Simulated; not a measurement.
Start of a relaxation of fcc Al (1 1 1) on beta Si3N4 (0 0 1) (film strained to the substrate, faces as cut), prepared with a machine-learned potential:

```
CELL_PARAMETERS angstrom
      7.66371     0.00000     0.01175
      3.83185     6.63697     0.00961
      1.95376    -3.30455    24.63364
ATOMIC_POSITIONS crystal
  Si 0.12865 0.63288 0.10334
  Si 0.38551 0.78011 0.04664
  Si 0.17802 0.21491 0.10325
  Si 0.80114 0.41692 0.04728
  Si 0.75171 0.83240 0.04732
  Si 0.54601 0.26569 0.10341
  N  0.28623 0.36895 0.09948
  N  0.64558 0.67797 0.04749
  N  0.28712 0.73470 0.10621
  N  0.25771 0.03791 0.04577
  N  0.91611 0.37738 0.10636
  N  0.67146 0.28898 0.04581
  N  0.00972 0.69920 0.04568
  N  0.64563 0.00674 0.10623
  Si 0.06934 0.69293 0.22335
  Si 0.32511 0.84361 0.16537
  Si 0.11474 0.27850 0.22365
  Si 0.73864 0.47565 0.16552
  Si 0.69347 0.88908 0.16542
  Si 0.48341 0.32435 0.22348
  N  0.22343 0.43093 0.22150
  N  0.58622 0.73574 0.16450
  N  0.21830 0.80554 0.22415
  N  0.21287 0.10494 0.16383
  N  0.85268 0.42843 0.22433
  N  0.59019 0.36206 0.16376
  N  0.95636 0.73908 0.16359
  N  0.59516 0.06299 0.22403
  Si 0.00841 0.75157 0.34152
  Si 0.26377 0.90348 0.28354
  Si 0.05267 0.33831 0.34242
  Si 0.67757 0.53424 0.28357
  Si 0.63271 0.94808 0.28332
  Si 0.42152 0.38311 0.34194
  N  0.16079 0.49103 0.34198
  N  0.52476 0.79515 0.28352
  N  0.15733 0.86437 0.34260
  N  0.15288 0.16484 0.28308
  N  0.79058 0.48817 0.34293
  N  0.52738 0.42285 0.28286
  N  0.89468 0.79727 0.28240
  N  0.53299 0.12177 0.34245
  Si 0.94762 0.80862 0.45907
  Si 0.20144 0.96249 0.40190
  Si 0.98879 0.39708 0.46133
  Si 0.61561 0.59310 0.40190
  Si 0.57098 0.00674 0.40144
  Si 0.35981 0.44109 0.46032
  N  0.09835 0.54919 0.46161
  N  0.46166 0.85504 0.40356
  N  0.09406 0.92380 0.46120
  N  0.08919 0.22425 0.40210
  N  0.72675 0.54759 0.46182
  N  0.46570 0.48130 0.40165
  N  0.83275 0.85635 0.40062
  N  0.47148 0.18011 0.46114
  Si 0.88345 0.86311 0.57642
  Si 0.13531 0.02076 0.52187
  Si 0.92244 0.45437 0.58232
  Si 0.55221 0.65373 0.52154
  Si 0.50614 0.06698 0.52091
  Si 0.29868 0.49441 0.57938
  N  0.03548 0.60470 0.57998
  N  0.39472 0.91676 0.52434
  N  0.02406 0.97858 0.57874
  N  0.02638 0.28251 0.52143
  N  0.66682 0.60944 0.58004
  N  0.40098 0.54264 0.52058
  N  0.76879 0.90808 0.51762
  N  0.42279 0.23726 0.57993
  Al 0.65462 0.39491 0.68331
  Al 0.24200 0.63970 0.67895
  Al 0.81445 0.81246 0.68865
  Al 0.52089 0.76088 0.65120
  Al 0.00231 0.02638 0.65660
  Al 0.46434 0.18370 0.65508
  Al 0.03784 0.35045 0.67377
  Al 0.07907 0.09740 0.76207
  Al 0.66962 0.18516 0.76251
  Al 0.23662 0.37168 0.76047
  Al 0.79712 0.54100 0.76933
  Al 0.38586 0.65931 0.77154
  Al 0.97932 0.79864 0.78033
  Al 0.49039 0.94925 0.76384
  Al 0.50319 0.76614 0.86385
  Al 0.06453 0.90348 0.88404
  Al 0.64672 0.04043 0.85759
  Al 0.21592 0.16974 0.85650
  Al 0.78832 0.31814 0.85630
  Al 0.36263 0.46236 0.85500
  Al 0.94670 0.59820 0.86246
  Al 0.93512 0.39816 0.94673
  Al 0.47619 0.58536 0.94879
  Al 0.09300 0.66664 0.96858
  Al 0.68017 0.86073 0.94803
  Al 0.21953 0.03697 0.96989
  Al 0.72709 0.18375 0.96932
  Al 0.36069 0.27416 0.94448
```

The numbers are results of PBE (plane waves to 420 eV, PAW), not measurements. Spin–orbit coupling is left out; the runs are not spin-polarised. Its k-point mesh 4×4×1, Fermi–Dirac width 0.05 eV.

Held fixed: cell quantities a, b, gamma; free forces relaxed under 0.04 eV/Å.

**Question.** What does it relax into, and how much energy is released?

**Answer.** The energy falls by 1.611 eV, and the end has space group P1.

```
CELL_PARAMETERS angstrom
      7.66363    -0.00043    -0.03675
      3.83161     6.63564    -0.13998
      1.79786    -3.76938    24.75968
ATOMIC_POSITIONS crystal
  Si 0.12872 0.60667 0.10298
  Si 0.39258 0.73741 0.04791
  Si 0.19045 0.18405 0.10265
  Si 0.81912 0.38496 0.04785
  Si 0.74577 0.81020 0.04816
  Si 0.55209 0.24523 0.10285
  N  0.29371 0.34171 0.09717
  N  0.65009 0.64610 0.05136
  N  0.29208 0.70197 0.10683
  N  0.26892 0.99647 0.04564
  N  0.93025 0.35280 0.10669
  N  0.68625 0.25709 0.04604
  N  0.00711 0.67343 0.04637
  N  0.64154 0.99000 0.10704
  Si 0.06770 0.68280 0.22274
  Si 0.33026 0.81999 0.16477
  Si 0.12404 0.26310 0.22258
  Si 0.74921 0.45815 0.16475
  Si 0.69214 0.87689 0.16497
  Si 0.48740 0.31945 0.22266
  N  0.22719 0.42084 0.22123
  N  0.59039 0.71841 0.16495
  N  0.22163 0.79088 0.22381
  N  0.22337 0.08141 0.16313
  N  0.86157 0.41843 0.22370
  N  0.59529 0.34947 0.16324
  N  0.95534 0.72096 0.16345
  N  0.59398 0.05838 0.22389
  Si 0.00503 0.75825 0.34164
  Si 0.26678 0.89652 0.28283
  Si 0.05988 0.33981 0.34155
  Si 0.68528 0.53269 0.28276
  Si 0.63053 0.95119 0.28290
  Si 0.42338 0.39465 0.34156
  N  0.16296 0.49734 0.34119
  N  0.52753 0.79345 0.28284
  N  0.15915 0.86615 0.34201
  N  0.16063 0.15800 0.28220
  N  0.79776 0.49443 0.34184
  N  0.53010 0.42594 0.28222
  N  0.89271 0.79541 0.28235
  N  0.53064 0.13298 0.34198
  Si 0.94219 0.83431 0.46020
  Si 0.20315 0.97240 0.40130
  Si 0.99518 0.41658 0.46018
  Si 0.62174 0.60809 0.40112
  Si 0.56730 0.02651 0.40126
  Si 0.36013 0.46912 0.46008
  N  0.09937 0.57326 0.45984
  N  0.46378 0.86926 0.40171
  N  0.09676 0.94174 0.46059
  N  0.09586 0.23407 0.40092
  N  0.73323 0.57172 0.46025
  N  0.46754 0.50033 0.40082
  N  0.82942 0.87204 0.40097
  N  0.46672 0.20745 0.46041
  Si 0.88113 0.90943 0.57822
  Si 0.13821 0.04966 0.52041
  Si 0.93000 0.49399 0.57865
  Si 0.55788 0.68375 0.52001
  Si 0.50359 0.10263 0.52026
  Si 0.29732 0.54275 0.57821
  N  0.03853 0.64644 0.57365
  N  0.39824 0.94694 0.52308
  N  0.03019 0.01954 0.57875
  N  0.03273 0.30930 0.51933
  N  0.67133 0.64488 0.57795
  N  0.40506 0.57582 0.51907
  N  0.76483 0.94837 0.51932
  N  0.40431 0.28380 0.57836
  Al 0.63591 0.39527 0.69011
  Al 0.23796 0.68372 0.67874
  Al 0.75076 0.97005 0.67890
  Al 0.52301 0.78840 0.64559
  Al 0.10195 0.06751 0.64602
  Al 0.37177 0.21980 0.64630
  Al 0.95022 0.48433 0.67956
  Al 0.07706 0.05202 0.75989
  Al 0.64054 0.20507 0.77567
  Al 0.21793 0.33813 0.76262
  Al 0.77982 0.49229 0.77988
  Al 0.34595 0.64720 0.77975
  Al 0.93772 0.76302 0.76664
  Al 0.51237 0.90409 0.75924
  Al 0.49074 0.73417 0.86985
  Al 0.06247 0.87764 0.88782
  Al 0.65558 0.99566 0.85744
  Al 0.22654 0.13307 0.85416
  Al 0.80021 0.27322 0.86582
  Al 0.34954 0.44441 0.86187
  Al 0.94361 0.58045 0.86451
  Al 0.96154 0.36841 0.95058
  Al 0.49199 0.53504 0.95190
  Al 0.09520 0.64884 0.97355
  Al 0.66389 0.83643 0.95199
  Al 0.23124 0.99554 0.97303
  Al 0.74910 0.13713 0.97346
  Al 0.37435 0.23898 0.94374
```
